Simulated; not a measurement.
A structure of (Mg,Hg)Se alloy cell HgMgSe2 (zinc blende start) off equilibrium:

```xyz
16
Lattice="0.0013 6.1458 6.1440 6.1458 0.0013 6.1440 6.1471 6.1471 0.0000" Properties=species:S:1:pos:R:3 pbc="T T T"
Mg     0.0296     0.0296    -0.0020
Hg     3.0348     3.0348     0.0039
Mg     3.0729     0.0006     3.0439
Hg     6.1464     3.0742     3.1095
Mg     0.0006     3.0729     3.0439
Hg     3.0742     6.1465     3.1094
Hg     3.1123     3.1123     6.1479
Mg     6.1175     6.1175     6.1420
Se     1.4997     1.4997     1.5764
Se     4.6576     4.6576     1.4829
Se     4.6055     1.4485     4.6086
Se     7.6874     4.6998     4.6086
Se     1.4485     4.6055     4.6086
Se     4.6998     7.6874     4.6086
Se     4.6474     4.6474     7.7204
Se     7.6365     7.6365     7.6269
```

Level of theory: PBE (plane waves to 420 eV, PAW). Scalar-relativistic, without spin–orbit coupling. Its k-point mesh 4×4×4, Fermi–Dirac width 0.01 eV.

Problem. What forces act on the atoms (eV/Å, in the order given), and what is the pressure?

Solution. 
```csv
atom,Fx,Fy,Fz
Mg1,-0.049,-0.049,-0.015
Hg2,0.137,0.137,-0.020
Mg3,0.000,0.000,0.061
Hg4,0.000,0.000,-0.127
Mg5,0.000,0.000,0.061
Hg6,0.000,0.000,-0.127
Hg7,-0.137,-0.137,-0.020
Mg8,0.049,0.049,-0.015
Se9,-0.068,-0.068,0.075
Se10,-0.033,-0.033,0.036
Se11,-0.009,-0.027,-0.005
Se12,0.009,0.027,-0.005
Se13,-0.027,-0.009,-0.005
Se14,0.027,0.009,-0.005
Se15,0.068,0.068,0.075
Se16,0.033,0.033,0.036
```

Pressure: -0.42 GPa.
